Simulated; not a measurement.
**Computed paths: interstitial H in epsilon TaN, neutral cell**

System: interstitial H in epsilon TaN (neutral cell). These are PBE, PAW (plane waves to 420 eV) values and carry that method's errors.

Cell of 72 host sites held at the relaxed PBE lattice; a 2×2×3 k-point mesh shifted by half a step along c; Fermi-Dirac width 0.10 eV, spin-restricted; finite-size errors left in. No zero-point or tunnelling terms. Spin-orbit coupling is left out. Sites that were not tried may lie lower.

Barriers: single points on a 4×4×4 k-point mesh shifted by half a step along c at the bands' geometries (they differ from the bands' own by up to 0.06 eV, and are uncertain by about as much).

```tsv
Route	Start site over the lowest site run (eV)	Hop (Å)	Forward barrier (eV)	Backward barrier (eV)	Neighbours at the start	Neighbours at the saddle	Saddle order	Forward, on the band's own sampling (eV)
H moves alone to another site	0.00	2.08	0.82	0.82	4 N at 2.32, 2 N at 2.45; 2 Ta at 1.93, 2 Ta at 2.11 Å	2 N at 1.99; 2 Ta at 1.73 Å	not checked, on a symmetry element	0.81
H moves alone to another site	0.00	2.92	2.38	2.38	4 N at 2.32, 2 N at 2.45; 2 Ta at 1.93, 2 Ta at 2.11 Å	N at 1.67, N at 1.96, N at 2.06; Ta at 1.72, 2 Ta at 2.18 Å	not checked, on a symmetry element	2.32
```

Paths come from CI-NEB runs. Of the routes that converged and passed our checks, the lowest saddle point lies 0.82 eV above the lowest of the sites run (H moves alone to another site); other sites, such as split forms, and other routes may lie lower. This 2.08 Å hop only takes H round a ring of three equivalent sites about a c axis, so by itself it gives no long-range diffusion; the 2.92 Å hop leads along c to the next ring. No in-plane hop between rings is listed. A band can be held on a symmetry element, so unchecked saddle points there may be too high.

The whole set of runs took about 9 core-hours (a rough figure).
